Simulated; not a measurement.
For SiSe₂ (model structure, started from the 2H-MoS2 type, P6₃/mmc, No. 194, 6 atoms in the cell), PBEsol (plane waves, PAW) gives:

```
Quantity                                Result
------------------------------  --------------
equilibrium lattice constant a         3.467 Å
lattice parameter c                   11.374 Å
formation enthalpy              -0.004 eV/atom
```

Task: What does PBE-D3(BJ) (plane waves, PAW) give for the same quantities?

Result: 
- lattice constant a: 3.461 Å (decreases by 0.2 %)
- lattice parameter c: 11.454 Å (rises by 0.7 %)
- formation enthalpy: 0.011 eV/atom (moves by +0.015 eV/atom)

Changes are worked out from the printed values.

Unless a cell is named, each level is at its own relaxed cell (PBEsol 19.73, PBE-D3(BJ) 19.80 Å³/atom).

The program's density-functional and Hartree–Fock values are scalar-relativistic unless marked +SOC, with PAW data made under PBE.

A model structure was made by putting elements into a prototype or built by hand; it is no filed structure, need not be a known phase, and can be a saddle point held by its symmetry.
